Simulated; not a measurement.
Consider BaO in the CsCl type structure (space group Pm-3m, No. 221; a = 3.276 Å; a hypothetical phase, not in the database extracts checked).

The values are results of PBEsol (plane waves to 420 eV, PAW, no SOC), not measurements.

Base values:

| Item | Result |
|---|---|
| Smallest direct gap | 1.75 eV |
| Volume per atom | 17.57 Å³ |
| Width of the top valence band | 3.00 eV |

Now apply this change: S takes the place of O on all its sites, then cell and atoms are relaxed.

Predict the new smallest direct gap, volume per atom and width of the top valence band.

The smallest direct gap shrinks by 0.34 eV to 1.41 eV; the volume per atom grows by 9.21 Å³, from 17.57 Å³ to 26.78 Å³; the width of the top valence band drops by 0.08 eV, from 3.00 eV to 2.92 eV.

No phonon test of stability was made. BaS in the CsCl type structure is known as a high-pressure phase; here it is relaxed at zero pressure.

The program is a code for electronic structure.
